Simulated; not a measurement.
## Unnamed-code run on SiS₂ (Ibam, 6 atoms in the cell): self-consistent single point

Method: PBEsol, PAW files made with PBE (plane waves; the unnamed code).

Input:

Unnamed-code input:
```yaml
crystal:
  lattice:
    - [-2.874690, 4.910450, 2.774355]
    - [2.874690, -4.910450, 2.774355]
    - [2.874690, 4.910450, -2.774355]
  atoms:
    - { symbol: Si, position: [0.750000, 0.750000, 0.000000] }
    - { symbol: Si, position: [0.250000, 0.250000, 0.000000] }
    - { symbol: S, position: [0.884750, 0.798560, 0.683310] }
    - { symbol: S, position: [0.115250, 0.201440, 0.316690] }
    - { symbol: S, position: [0.615250, 0.298560, 0.913810] }
    - { symbol: S, position: [0.384750, 0.701440, 0.086190] }
kpoints:
  mp_grid: { grid: [4, 4, 4] }
hamiltonian:
  xc: pbesol
  pseudopotentials: { paw: { folder: ./paw }, kind: paw }
scf:
  occupations: { method: fixed }
output:
  forces: true
  eigenvalues: true
  stress: true
```

Output (repeated stretches shortened):

```
WARN basis.ecutwfc = 420 eV, the default
WARN dft: RAYON_NUM_THREADS=1 ignored (pool sized by the plan → 1); use --threads N
Pseudopotentials: kind: paw
Pseudopotential: Si, paw, valence charge 4
Pseudopotential: S, paw, valence charge 6
Crystal: 6 atoms, lattice volume = 156.651 Å³
Basis set: ecut = 420 eV, 3085 PW (Γ), exchange–correlation on 90×90×90 points (8 copies of the dense FFT grid, shifted against one another)
Bands: 22, of which v1, the nominal top of the filled ones, is band 16 counted from 1 (15 counted from 0)
Symmetry: 8 space group operations
Space group: Ibam (ITA 72), of the structure as read, at distance tolerance 5.4e-5 Å
k-points: 18 of 64
PAW frozen core: Si, regenerated for the run's functional, and the local potential with it
PAW frozen core: S, regenerated for the run's functional, and the local potential with it
Initial density: superposition of atomic densities (chi_scale 0.1, normalization cell, long waves kept (reshape's long-wave potential 0.02 eV rms))
Initial wavefunctions: pseudopotential atomic-orbital guess
Eigensolver: davidson
Functional: x = pbesol(κ = 0.804, μ = 0.12345679012345678), c = pbesol(β = 0.046)
SCF iter   1: F=—  HF=-4787.621257 eV  |F-HF|=—  |Δ(HF+E_count)|=         —  Δρ=4.10e-2  dr2=3.31e0  ethr=3.10e-3  ⟨swp⟩=6.4  Hψ=2184  notcnv=0  defer=65
all-band conjugate gradients solve this SCF's bands
preconditioner: auto → Resta (q_TF=auto, 2.094 Å⁻¹)
SCF iter   2: F=—  HF=-4786.698768 eV  |F-HF|=—  |Δ(HF+E_count)|=   9.22e-1  Δρ=1.98e-2  dr2=6.32e-1  ethr=3.10e-3  ⟨swp⟩=3.8  Hψ=895  notcnv=0  defer=69
SCF iter   3: F=—  HF=-4786.529309 eV  |F-HF|=—  |Δ(HF+E_count)|=   1.69e-1  Δρ=3.54e-3  dr2=1.57e-2  ethr=1.97e-3  ⟨swp⟩=2.8  Hψ=651  notcnv=0  defer=71
SCF iter   4: F=—  HF=-4786.535885 eV  |F-HF|=—  |Δ(HF+E_count)|=   6.58e-3  Δρ=6.36e-4  dr2=1.12e-3  ethr=4.90e-5  ⟨swp⟩=2.4  Hψ=648  notcnv=0  defer=72
SCF iter   5: F=—  HF=-4786.536704 eV  |F-HF|=—  |Δ(HF+E_count)|=   8.19e-4  Δρ=2.34e-4  dr2=1.21e-4  ethr=3.51e-6  ⟨swp⟩=2.2  Hψ=626  notcnv=0  defer=72
SCF iter   6: F=—  HF=-4786.536933 eV  |F-HF|=—  |Δ(HF+E_count)|=   2.29e-4  Δρ=3.81e-5  dr2=2.04e-6  ethr=3.78e-7  ⟨swp⟩=2.0  Hψ=671  notcnv=0  defer=72
SCF iter   7: F=—  HF=-4786.536984 eV  |F-HF|=—  |Δ(HF+E_count)|=   5.15e-5  Δρ=8.30e-6  dr2=1.60e-7  ethr=6.38e-9  ⟨swp⟩=2.4  Hψ=709  notcnv=0  defer=67
SCF iter   8: F=-4786.536984 eV  HF=-4786.536984 eV  |F-HF|=1.55e-8  |Δ(HF+E_count)|=   4.42e-7  Δρ=1.59e-6  dr2=6.65e-9  ethr=3.13e-10  ⟨swp⟩=16.6  Hψ=2927  notcnv=0
SCF 1 converged in 8 iterations: F = -4786.536984 eV  dr2 = 6.65e-9
SCF converged after 8 iterations
Free energy (F): -4786.536984 eV
Harris-Foulkes:  -4786.536984 eV  (|F-HF|=1.55e-8)
Internal energy: -4786.536984 eV  (E = F + TS)
E sigma→0 (E₀):  -4786.536984 eV
Fermi energy:    2.328154 eV
--- Per-component energies (eV) ---
  E_band       = -100.898541
  E_kinetic    = 508.624704
  E_local      = -938.986852  (includes V_loc(G=0)·N_el)
  E_nonlocal   = 182.938863
  E_hartree    = 307.462455
  E_xc         = -464.159013
  E_vxc        = -426.101638  (∫ρ·V_xc dr)
  E_paw        = -3364.741694  (= ΣΔE_a)
  E_vpaw       = -42.297433  (= ΣTr[D̂ρ^β])
  E_aug_tail   = 0.000067  (compensation charges beyond the density's cutoff)
  E_ewald      = -1017.986432
  E_core_change = 0.310919  (= ΣΔE_core)
  E_smearing   = -0.000000  (= −TS)
  E_closure    = -0.000000  (closes the sum)
  Σ components = -4786.536984   (vs F -4786.536984, Δ=0.00e0)
--- Forces (eV/Å), atoms counted from 1 ---
  atom   1  Si     0.00000000     0.00000000     0.00000000
  atom   2  Si    -0.00000000     0.00000000     0.00000000
  atom   3  S     -0.13743154    -0.14615913     0.00000000
  atom   4  S      0.13743154     0.14615913    -0.00000000
  atom   5  S     -0.13743154     0.14615913     0.00000000
  atom   6  S      0.13743154    -0.14615913     0.00000000
  max |Σ_I F_I| component: 2.78e-17 eV/Å
--- Stress (GPa, compression-positive) ---
        0.689111       0.000000       0.000000
        0.000000       0.622357       0.000000
        0.000000       0.000000       0.354571
  P = ⅓ Tr σ = 0.5553 GPa (5.553 kbar)
  The stress holds the Pulay correction. Without it, at fixed plane waves, as pw.x and ABINIT print it: P = 0.5424 GPa
--- Band table (eV; the first three rows and the last of 18) ---
  k-point 0: bands = ["-12.2667", "-10.1796", "-9.5975", "-9.4887", "-5.2617", "-3.5216", "-2.4290", "-1.5806", "-1.4548", "-0.4494", "-0.4310", "0.4452", "0.6717", "1.4560", "1.5382", "1.9232", "5.9522", "6.1872", "6.3632", "7.7052", "8.2943", "8.6367"]
  k-point 1: bands = ["-12.2200", "-10.1817", "-9.6638", "-9.5414", "-5.2731", "-3.3514", "-2.4252", "-1.5451", "-1.4051", "-0.5107", "-0.2733", "0.5724", "0.6754", "0.8378", "1.4430", "2.1408", "6.3946", "6.4324", "6.7446", "7.2539", "7.8370", "8.2939"]
  k-point 2: bands = ["-12.1704", "-10.1810", "-9.7526", "-9.5760", "-5.2841", "-3.1811", "-2.3635", "-1.5917", "-1.2518", "-0.5957", "-0.0814", "0.2842", "0.4512", "0.9657", "1.2852", "2.3062", "6.2939", "6.9076", "7.0505", "7.1507", "7.6240", "8.4901"]
  k-point 17: bands = ["-12.1452", "-10.1982", "-9.7657", "-9.6316", "-5.3726", "-3.0736", "-2.0724", "-1.2828", "-1.1723", "-0.0013", "0.1030", "0.1392", "0.3673", "0.4002", "0.9063", "2.1475", "5.2657", "6.3228", "6.5738", "7.2607", "7.2820", "8.2774"]
```

The run converged in 8 iterations.

The starting cell comes from a database of computed structures (which also holds hypothetical and non-ambient phases and stackings), without a prior relaxation at this level. The unnamed code's pressure includes its estimate of the finite-basis (Pulay) stress.
